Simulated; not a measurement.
## As on the Ge site (As_Ge) (rutile GeO2 host)

Calculation: PBE, PAW (plane waves to 420 eV). The supercell holds 72 host sites (2×2×3 repeats of the unit cell), with a 2×2×2 shifted k-point sampling for the final energies. Site at the start: the Ge site. Finite-size correction: monopole term and site-potential alignment. Dielectric constants: PBE linear response of the host. A cell of this size leaves errors of a few tenths of an eV.  Spin–orbit coupling is left out. Each state is the lowest found from its start.

| charge | moment (μB) | largest move off a lattice site (Å) | image correction with alignment (eV) |
|---|---|---|---|
| +1 | not spin-polarised | 0.05 | 0.16 |
| 0* | 1.0 | 0.03 | – |
| −1* | not spin-polarised | 0.14 | – |

* At this level the added electrons lie above the host's conduction-band edge at charges 0 and −1, so this cell gives no level in the gap. The shifted k-points leave out Γ, where the host's conduction band has its minimum, so the moments and moves in these two rows depend on the sampling and cell size and aren't those of an isolated donor.

Flagged in the runs: a host whose relaxation on this sampling wasn't shown to rest.

All states together cost about 70 core-minutes (a rough figure).
